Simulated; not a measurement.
# Wurtzite InSb, response to strain

Take InSb in the wurtzite structure (space group P6_3mc, No. 186; a = 4.5969 Å, c = 7.5648 Å; relaxed with PBEsol; a metastable polytype seen in nanowires, while bulk InSb is zinc blende) as the base. Axes: x lies along a and z along c of the hexagonal cell.

Strains are applied to the cell and any free atomic positions relax.

Levels (PAW): PBEsol (420 eV, no spin-orbit coupling); HSE06 (420 eV, without spin-orbit coupling).

Band gaps by level, all at the geometries relaxed with PBEsol:

```json
[
 {"case": "base", "PBEsol": "zero", "HSE06": "–"},
 {"case": "tensor shear ε_xy = +2.68 %", "PBEsol": "zero", "HSE06": "[?]"},
 {"case": "tensor shear ε_xy = +0.71 %", "PBEsol": "zero", "HSE06": "[?]"},
 {"case": "tensor shear ε_yz = −1.30 %", "PBEsol": "zero", "HSE06": "[?]"}
]
```

Question: What belongs in the blanks?

Answer: 
- tensor shear ε_xy = +2.68 %, HSE06: 0.21 eV
- tensor shear ε_xy = +0.71 %, HSE06: 0.34 eV
- tensor shear ε_yz = −1.30 %, HSE06: 0.36 eV

Single points use the geometry relaxed with PBEsol. The hybrid gap comes from the SCF mesh plus the semilocal run's edge points and a few special points and is an upper bound. Spin-orbit coupling, missing from the scalar runs, can matter with Sb. Stability against distortions was not tested. All final runs are without spin polarisation. Gaps under 0.05 eV, about the width of the smearing, are given as zero. A zero or small gap of InSb can be the functional's error rather than a property of the material.
